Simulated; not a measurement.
Consider this model of liquid or glassy (it is in mid-quench) IGZO (In9Ga9Zn9O36). The frame is taken from the quench, at a set temperature of 1667 K (mean kinetic temperature of the ramp that ends there 1663 K), run with the CHGNet potential and a short-range wall. O atoms were pushed apart under 1.9 Å during the dynamics, to hinder bonds among them. The volume is set by the preparation, not predicted. It is a model cell: composition and starting density were chosen by hand, and all elements were melted together. Levels lie close to the Fermi energy in this frame, and no moments were tried. The stretch lasted under a few ps.

```
CELL_PARAMETERS angstrom
      9.26442     0.00000     0.00000
      0.00000     9.26442     0.00000
      0.00000     0.00000     9.26442
ATOMIC_POSITIONS crystal
  In 0.55788 0.16271 0.05962
  In 0.25489 0.70614 0.82572
  In 0.12195 0.32841 0.87884
  In 0.21218 0.30945 0.20654
  In 0.91910 0.57259 0.36101
  In 0.20493 0.08331 0.60550
  In 0.80807 0.89489 0.60892
  In 0.28080 0.65603 0.18543
  In 0.51178 0.44666 0.71887
  Ga 0.61057 0.78513 0.85407
  Ga 0.54966 0.65909 0.44461
  Ga 0.94405 0.01323 0.93138
  Ga 0.92761 0.55954 0.68797
  Ga 0.46820 0.94043 0.65823
  Ga 0.62577 0.54673 0.09816
  Ga 0.22335 0.42419 0.55101
  Ga 0.97784 0.94801 0.28233
  Ga 0.83674 0.26826 0.12419
  Zn 0.60746 0.41885 0.35576
  Zn 0.75824 0.27672 0.77239
  Zn 0.65647 0.06573 0.38408
  Zn 0.98240 0.22527 0.48227
  Zn 0.97073 0.61520 0.04661
  Zn 0.72953 0.84801 0.16573
  Zn 0.35460 0.95416 0.26185
  Zn 0.29664 0.00650 0.96401
  Zn 0.17337 0.75616 0.50268
  O  0.66938 0.24623 0.24561
  O  0.44910 0.03395 0.48114
  O  0.80176 0.41010 0.44123
  O  0.53146 0.95760 0.83684
  O  0.00134 0.72806 0.21994
  O  0.87109 0.00310 0.11287
  O  0.58800 0.31020 0.86975
  O  0.15947 0.47159 0.07097
  O  0.12017 0.07941 0.84862
  O  0.88746 0.23654 0.92760
  O  0.23340 0.80950 0.02086
  O  0.45968 0.49504 0.49440
  O  0.03421 0.55852 0.87661
  O  0.15791 0.54937 0.36686
  O  0.15901 0.02035 0.17881
  O  0.80923 0.48017 0.06606
  O  0.23979 0.59491 0.64503
  O  0.01755 0.38775 0.66158
  O  0.66282 0.65269 0.28623
  O  0.31308 0.29879 0.70699
  O  0.98157 0.27498 0.27152
  O  0.48389 0.64170 0.80935
  O  0.74308 0.49638 0.69011
  O  0.33672 0.19571 0.03667
  O  0.70555 0.70624 0.00494
  O  0.22524 0.25362 0.43369
  O  0.49383 0.44776 0.17821
  O  0.52972 0.94641 0.15684
  O  0.26719 0.88316 0.67175
  O  0.94122 0.70436 0.57322
  O  0.05058 0.93421 0.46780
  O  0.78957 0.91332 0.37766
  O  0.35753 0.76513 0.36558
  O  0.58037 0.79928 0.57522
  O  0.78963 0.12317 0.60409
  O  0.83722 0.87966 0.83768
```

The numbers are results of PBE, scalar-relativistic without spin-orbit coupling (plane waves to 420 eV, PAW), not measurements. Sampling: the zone centre alone; Fermi-Dirac width 0.1 eV; no spin polarisation. One k-point is coarse where levels lie close to the Fermi energy, as here: forces can move by some tenths of an eV/Å on a denser mesh.

Task: What static pressure (without the ions' kinetic part) does the frame have on this sampling and cutoff?

Result: 4.18 GPa

Task: What forces act on the atoms?

Result: 
| atom | Fx | Fy | Fz |
|---|---|---|---|
| In1 | -1.20 | 0.35 | -0.89 |
| In2 | -0.55 | -0.66 | 0.63 |
| In3 | 0.19 | 0.18 | -1.17 |
| In4 | -0.13 | -1.81 | 1.52 |
| In5 | 0.69 | 0.69 | -0.45 |
| In6 | 0.09 | 1.19 | -0.72 |
| In7 | 1.33 | 0.14 | -0.49 |
| In8 | -1.11 | -1.34 | 0.59 |
| In9 | -0.73 | -0.68 | -0.95 |
| Ga10 | 2.15 | -1.37 | 1.04 |
| Ga11 | -1.93 | 2.96 | -0.40 |
| Ga12 | 0.55 | 1.26 | -0.88 |
| Ga13 | 0.28 | -1.52 | 3.34 |
| Ga14 | -1.17 | 0.42 | -3.35 |
| Ga15 | 2.51 | 1.76 | -1.40 |
| Ga16 | -0.10 | -0.21 | -0.51 |
| Ga17 | 1.84 | -0.52 | -1.05 |
| Ga18 | 1.30 | 1.75 | 0.83 |
| Zn19 | 0.41 | -1.47 | 0.37 |
| Zn20 | 1.19 | -0.41 | -2.03 |
| Zn21 | -1.23 | 1.07 | 0.60 |
| Zn22 | -2.01 | 1.01 | 0.05 |
| Zn23 | -0.83 | 0.75 | 1.47 |
| Zn24 | -1.05 | -0.44 | 0.32 |
| Zn25 | -0.89 | 0.51 | 0.99 |
| Zn26 | -1.11 | -0.06 | 0.72 |
| Zn27 | 0.26 | -0.66 | -0.27 |
| O28 | 0.23 | -2.14 | -0.56 |
| O29 | 0.16 | 1.10 | 0.09 |
| O30 | -0.21 | -0.30 | 0.32 |
| O31 | -0.73 | 1.91 | 1.26 |
| O32 | -0.66 | 0.94 | -0.36 |
| O33 | -0.64 | 0.57 | 0.57 |
| O34 | -0.40 | -1.18 | 2.05 |
| O35 | 1.23 | -0.19 | 0.25 |
| O36 | -0.04 | 0.22 | -0.38 |
| O37 | 1.22 | -1.41 | 1.02 |
| O38 | 0.67 | -0.58 | -0.79 |
| O39 | 0.36 | -1.69 | 0.60 |
| O40 | 0.24 | 0.94 | -4.10 |
| O41 | -0.09 | -1.07 | 0.94 |
| O42 | 0.22 | 0.03 | 1.48 |
| O43 | 0.44 | -2.80 | 1.67 |
| O44 | -0.42 | 0.62 | -0.62 |
| O45 | 1.73 | -2.61 | -1.50 |
| O46 | 1.02 | 0.07 | 0.01 |
| O47 | -0.91 | 0.33 | 0.23 |
| O48 | -0.11 | -0.40 | -0.85 |
| O49 | -1.17 | 0.80 | 1.30 |
| O50 | -1.48 | -0.60 | 0.44 |
| O51 | -0.01 | 0.57 | 0.25 |
| O52 | -0.90 | 0.92 | 0.32 |
| O53 | -0.66 | -0.03 | 0.22 |
| O54 | -3.77 | -0.74 | 0.32 |
| O55 | 0.93 | 1.27 | -0.54 |
| O56 | 0.95 | -0.32 | 0.71 |
| O57 | 0.11 | 1.49 | -1.97 |
| O58 | 1.27 | 1.42 | 1.29 |
| O59 | 0.07 | 0.00 | -1.10 |
| O60 | 0.45 | -0.24 | -0.21 |
| O61 | 2.19 | -0.17 | 1.48 |
| O62 | 0.46 | 0.74 | -0.36 |
| O63 | -0.51 | -0.42 | -1.39 |
(forces in eV/Å)
